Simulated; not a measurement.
Ru vacancy + Ru vacancy (V_Ru+V_Ru) in hcp Ru (start: the Ru site; Ru 2.66 Å away; 48-site cell, 4×4×4 shifted sampling), charge 0. Level of theory: PBE, PAW (plane waves to 420 eV).

| Quantity | Value |
|---|---|
| total energy of the defect cell | -270414.2462 eV |
| total energy of the perfect cell | -282176.9114 eV |
| μ(Ru) in hcp Ru, atoms added −2 | -5878.6879 eV |
| Δμ(Ru), host crystal and elements as references | 0.000 eV |

Question: Work out the formation energy.

Answer: E_f = E(defect) − E(perfect) − Σ n μ = 11762.665 − (11757.376) = 5.29 eV.
